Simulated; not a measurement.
Start from MgSe in the rock salt structure (space group Fm-3m, No. 225; a = 5.391 Å).

The values are results of LDA, scalar-relativistic without spin-orbit coupling, not measurements.

Before the change:

| Quantity | Result |
|---|---|
| Volume per atom | 19.59 Å³ |
| Band gap | 1.72 eV |

Modification: a hydrostatic pressure of 2.1 GPa.

Task: Estimate the effect on the volume per atom.

Result: The volume per atom decreases by 0.55 Å³, from 19.59 Å³ to 19.04 Å³.

Task: What happens to the band gap?

Result: The band gap increases by 0.046 eV (1.72 eV → 1.76 eV).

Load acts through the strain it causes; cell and atoms are relaxed under it. Whether these cells are dynamically stable was not tested.
